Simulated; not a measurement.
Starting structure for the (111) surface of germanium, Si on all surface atoms, no caps (bottom of the slab: built like the top, H on every dangling bond, free).

```yaml
crystal:
  lattice:
    - [8.14587, 0.00000, 0.00000]
    - [-4.07294, 7.05453, 0.00000]
    - [0.00000, 0.00000, 28.50000]
  atoms:
    - { symbol: Ge, position: [0.50000, 0.00000, 0.33793] }
    - { symbol: Ge, position: [0.50000, 0.50000, 0.33793] }
    - { symbol: Ge, position: [0.00000, 0.00000, 0.33793] }
    - { symbol: Ge, position: [0.00000, 0.50000, 0.33793] }
    - { symbol: Ge, position: [0.16667, 0.83333, 0.36710] }
    - { symbol: Ge, position: [0.16667, 0.33333, 0.36710] }
    - { symbol: Ge, position: [0.66667, 0.83333, 0.36710] }
    - { symbol: Ge, position: [0.66667, 0.33333, 0.36710] }
    - { symbol: Ge, position: [0.66667, 0.83333, 0.45461] }
    - { symbol: Ge, position: [0.66667, 0.33333, 0.45461] }
    - { symbol: Ge, position: [0.16667, 0.83333, 0.45461] }
    - { symbol: Ge, position: [0.16667, 0.33333, 0.45461] }
    - { symbol: Ge, position: [0.33333, 0.66667, 0.48379] }
    - { symbol: Ge, position: [0.33333, 0.16667, 0.48379] }
    - { symbol: Ge, position: [0.83333, 0.66667, 0.48379] }
    - { symbol: Ge, position: [0.83333, 0.16667, 0.48379] }
    - { symbol: Ge, position: [0.83333, 0.66667, 0.57130] }
    - { symbol: Ge, position: [0.83333, 0.16667, 0.57130] }
    - { symbol: Ge, position: [0.33333, 0.66667, 0.57130] }
    - { symbol: Ge, position: [0.33333, 0.16667, 0.57130] }
    - { symbol: Ge, position: [0.50000, 0.50000, 0.60047] }
    - { symbol: Ge, position: [0.50000, 0.00000, 0.60047] }
    - { symbol: Ge, position: [0.00000, 0.50000, 0.60047] }
    - { symbol: Ge, position: [0.00000, 0.00000, 0.60047] }
    - { symbol: Ge, position: [0.00000, 0.50000, 0.68799] }
    - { symbol: Ge, position: [0.00000, 0.00000, 0.68799] }
    - { symbol: Ge, position: [0.50000, 0.50000, 0.68799] }
    - { symbol: Ge, position: [0.50000, 0.00000, 0.68799] }
    - { symbol: Si, position: [0.66667, 0.33333, 0.71716] }
    - { symbol: Si, position: [0.66667, 0.83333, 0.71716] }
    - { symbol: Si, position: [0.16667, 0.33333, 0.71716] }
    - { symbol: Si, position: [0.16667, 0.83333, 0.71716] }
    - { symbol: H, position: [0.50000, 0.00000, 0.28284] }
    - { symbol: H, position: [0.50000, 0.50000, 0.28284] }
    - { symbol: H, position: [0.00000, 0.00000, 0.28284] }
    - { symbol: H, position: [0.00000, 0.50000, 0.28284] }
```

Computed with PBE (plane waves to 420 eV, PAW).

Model: 36-atom slab, 12.4 Å thick at the start with caps and adatoms (thin: gaps and levels are the slab's own), 4x4x1 mesh, Fermi-Dirac 0.025 eV, dipole correction, 8 atoms held, the rest relaxed; start symmetry kept, larger cells not searched; no spin (no spin-polarised run to compare, though such a face may carry moments), no spin-orbit, no U. Held atoms (counted from 1): 13, 14, 15, 16, 17, 18, 19, 20.

### Question
Which atoms move most when this structure relaxes, how far, and what energy is gained?

### Answer
the energy falls by 0.30 eV. In PBE it lies 0.23 eV a 1x1 cell over the lowest computed structure of the same composition (Si on all atoms bonded under the surface atoms, no caps). Moves over a fifth of the largest (Å, atoms counted from 1):

```tsv
atom	Δx	Δy	Δz
Si29	0.00	0.00	-0.15
Si30	0.00	0.00	-0.15
Si31	0.00	0.00	-0.15
Si32	0.00	0.00	-0.15
H33	0.00	0.00	0.06
H34	0.00	0.00	0.06
H35	0.00	0.00	0.06
H36	0.00	0.00	0.06
Ge1	0.00	0.00	0.05
Ge2	0.00	0.00	0.05
Ge3	0.00	0.00	0.05
Ge4	0.00	0.00	0.05
```

Path of the relaxation:

| step | E − E_final (eV) | largest force component (eV/Å) |
|---|---|---|
| 1 | 0.298 | 0.824 |
| 2 | 0.016 | 0.178 |
| 3 | 0.001 | 0.033 |
| 4 | 0.000 | 0.002 |
